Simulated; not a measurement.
Starting geometry of a relaxation of a model of amorphous Zr₂₀O₄₃B₂, as a machine-learned potential (CHGNet) left it. It is a model cell: composition and starting density were chosen by hand, and all elements were melted together.

```yaml
crystal:
  lattice:
    - [9.41190, 0.00000, 0.00000]
    - [0.00000, 9.41190, 0.00000]
    - [0.00000, 0.00000, 9.41190]
  atoms:
    - { symbol: Zr, position: [0.07196, 0.72423, 0.99460] }
    - { symbol: Zr, position: [0.02065, 0.40106, 0.22501] }
    - { symbol: Zr, position: [0.52646, 0.54362, 0.58559] }
    - { symbol: Zr, position: [0.85568, 0.29178, 0.51407] }
    - { symbol: Zr, position: [0.77321, 0.97144, 0.83606] }
    - { symbol: Zr, position: [0.54321, 0.83852, 0.43319] }
    - { symbol: Zr, position: [0.61916, 0.46420, 0.98210] }
    - { symbol: Zr, position: [0.87327, 0.71490, 0.33220] }
    - { symbol: Zr, position: [0.80811, 0.05561, 0.17765] }
    - { symbol: Zr, position: [0.51127, 0.21478, 0.30716] }
    - { symbol: Zr, position: [0.08604, 0.14175, 0.95046] }
    - { symbol: Zr, position: [0.07287, 0.87832, 0.67239] }
    - { symbol: Zr, position: [0.18283, 0.19305, 0.55961] }
    - { symbol: Zr, position: [0.19300, 0.46310, 0.80187] }
    - { symbol: Zr, position: [0.35740, 0.66328, 0.20139] }
    - { symbol: Zr, position: [0.44427, 0.15689, 0.97654] }
    - { symbol: Zr, position: [0.55896, 0.18613, 0.64914] }
    - { symbol: Zr, position: [0.88387, 0.59850, 0.64927] }
    - { symbol: Zr, position: [0.43663, 0.78627, 0.84659] }
    - { symbol: Zr, position: [0.17844, 0.98982, 0.26769] }
    - { symbol: O, position: [0.01113, 0.91672, 0.91841] }
    - { symbol: O, position: [0.77516, 0.13373, 0.65706] }
    - { symbol: O, position: [0.68400, 0.84016, 0.24785] }
    - { symbol: O, position: [0.26145, 0.27860, 0.90457] }
    - { symbol: O, position: [0.14041, 0.98908, 0.49231] }
    - { symbol: O, position: [0.02813, 0.39433, 0.65639] }
    - { symbol: O, position: [0.02830, 0.38290, 0.96830] }
    - { symbol: O, position: [0.48678, 0.76987, 0.62894] }
    - { symbol: O, position: [0.54771, 0.00239, 0.82904] }
    - { symbol: O, position: [0.32978, 0.46998, 0.64546] }
    - { symbol: O, position: [0.94717, 0.62580, 0.14069] }
    - { symbol: O, position: [0.71976, 0.69024, 0.49126] }
    - { symbol: O, position: [0.54285, 0.59055, 0.81876] }
    - { symbol: O, position: [0.47751, 0.82148, 0.06350] }
    - { symbol: O, position: [0.25183, 0.85888, 0.78429] }
    - { symbol: O, position: [0.95414, 0.91710, 0.27100] }
    - { symbol: O, position: [0.06271, 0.64930, 0.77933] }
    - { symbol: O, position: [0.56571, 0.29044, 0.84755] }
    - { symbol: O, position: [0.27770, 0.62019, 0.95554] }
    - { symbol: O, position: [0.35851, 0.86038, 0.32670] }
    - { symbol: O, position: [0.72691, 0.83737, 0.00252] }
    - { symbol: O, position: [0.48591, 0.33946, 0.11797] }
    - { symbol: O, position: [0.58579, 0.08955, 0.13692] }
    - { symbol: O, position: [0.04471, 0.27135, 0.40778] }
    - { symbol: O, position: [0.73182, 0.44015, 0.61891] }
    - { symbol: O, position: [0.06267, 0.10169, 0.72546] }
    - { symbol: O, position: [0.89143, 0.48890, 0.38159] }
    - { symbol: O, position: [0.75992, 0.20086, 0.33382] }
    - { symbol: O, position: [0.30654, 0.16386, 0.34905] }
    - { symbol: O, position: [0.60339, 0.62793, 0.12453] }
    - { symbol: O, position: [0.80844, 0.38755, 0.08699] }
    - { symbol: O, position: [0.84561, 0.12380, 0.96975] }
    - { symbol: O, position: [0.18511, 0.79792, 0.15618] }
    - { symbol: O, position: [0.85337, 0.81844, 0.70996] }
    - { symbol: O, position: [0.82350, 0.51370, 0.87319] }
    - { symbol: O, position: [0.01049, 0.72179, 0.50625] }
    - { symbol: O, position: [0.20372, 0.50424, 0.22754] }
    - { symbol: O, position: [0.35386, 0.15410, 0.67125] }
    - { symbol: O, position: [0.45941, 0.61569, 0.38836] }
    - { symbol: O, position: [0.02595, 0.16417, 0.16536] }
    - { symbol: O, position: [0.55523, 0.04926, 0.46867] }
    - { symbol: O, position: [0.26158, 0.05759, 0.05945] }
    - { symbol: O, position: [0.53268, 0.33526, 0.48678] }
    - { symbol: B, position: [0.88786, 0.42806, 0.97075] }
    - { symbol: B, position: [0.62534, 0.78397, 0.10463] }
```

Computed with PBE, scalar-relativistic without spin-orbit coupling (plane waves to 420 eV, PAW). Sampling: the zone centre alone; Fermi-Dirac width 0.02 eV; no spin polarisation. The cell may change its volume and shape.

Bonds are counted up to Zr-Zr 3.41 Å, Zr-O 2.76 Å, Zr-B 2.63 Å, O-O 1.58 Å, O-B 1.80 Å, B-B 1.97 Å. Two cations that share two anions don't count as bonded, nor two that share one unless they lie closer than Zr-Zr 3.32 Å, Zr-B 2.56 Å, B-B 1.80 Å.

Task: What does the relaxation do?

Result: The energy falls by 28 meV/atom in 33 steps, and the largest force component goes from 0.63 to 0.025 eV/Å. The calculation finished and met its thresholds. The volume changes by -2.6 %, to 812.3 Å³ (the energy change holds a step of up to some meV/atom where a fresh plane-wave basis is taken at the new cell). Stress components of up to 0.0 GPa stay. Mean coordination at one set of cut-offs (metal atoms count anions alone where O, N, F or Cl are present): Zr 6.40 to 6.60, O 3.14 to 3.23, B 3.50 to 3.50.

Task: Which 12 atoms move most, and how (Å, apart from the cell's own change and a common shift)?

Result: 
| atom | dx | dy | dz |
|---|---|---|---|
| O50 | 0.74 | -0.05 | 0.25 |
| Zr13 | 0.70 | 0.17 | -0.24 |
| O63 | -0.54 | -0.15 | 0.10 |
| O34 | 0.21 | -0.52 | -0.01 |
| O26 | -0.34 | 0.27 | 0.18 |
| O58 | 0.19 | -0.02 | 0.42 |
| Zr4 | 0.34 | -0.12 | 0.24 |
| O45 | -0.21 | -0.36 | -0.07 |
| O30 | -0.30 | -0.20 | -0.16 |
| O44 | 0.26 | 0.09 | 0.22 |
| O46 | 0.06 | 0.26 | -0.18 |
| O28 | -0.26 | -0.18 | -0.06 |
